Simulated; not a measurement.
Input:

```
ZnTe
1.0
    0.06260     3.07861     3.07861
    3.07861     0.06260     3.07861
    3.07861     3.07861     0.06260
Zn Te
1 1
Cartesian
  3.10004   3.10004   3.10004
  1.56483   1.56483   1.56483
```

The numbers are results of PBEsol with spin-orbit coupling, rigid bands (plane waves, PAW), not measurements. Condition of this run: uniaxial stress along [111] of -2 GPa (compression positive) (the target of the relaxation). How the cell was made: cell and atoms relaxed with PBEsol, then loaded as said.

### Question
What conductivity effective mass do dilute holes have at 300 K, taken from the conductivity averaged over all directions (the stress makes it anisotropic)?

### Answer
0.30 mₑ.

### Question
What conductivity effective mass do dilute electrons have at 300 K, averaged in the same way?

### Answer
0.083 mₑ.

### Question
And the band gap?

### Answer
0.80 eV at this level; semilocal functionals usually fall short of the measured gap.

Rigid bands, one relaxation time for all states, no polarons.
